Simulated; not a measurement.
# TiCo: isotropic strain −1.23 %

Base system: TiCo in the CsCl type structure (space group Pm-3m, No. 221; a = 2.939 Å; ferromagnetic; relaxed with 0.1 eV smearing).

One thing is altered: the cell is scaled by 0.9877 in all directions; the atoms relax in the strained cell.

Computed with PBEsol (plane waves to 420 eV, PAW, no spin-orbit coupling). k-mesh 20×20×20 (Γ-centred); smearing 0.1 eV (Fermi–Dirac).

```csv
quantity,base,changed,shift
shortest interatomic distance,2.545 Å,2.514 Å,-0.031 Å
energy relative to the base (free energy F),0 meV/atom,+10 meV/atom,+10 meV/atom
pressure,0.0 GPa,7.2 GPa,+7.2 GPa
band gap,zero,zero,–
magnetic state,ferromagnetic,ferromagnetic,–
largest site moment,0.62 μB,0.43 μB,-0.19 μB
```

Real TiCo is paramagnetic; the ferromagnetic moment is a result of PBEsol. It also depends on the smearing: the unstrained crystal, relaxed with 0.05 eV and a 16×16×16 mesh, has 0.75 μB on Co, so the moments and their shift are rough. No phonon test of stability was made.

The program is a quantum-chemistry and plane-wave code.
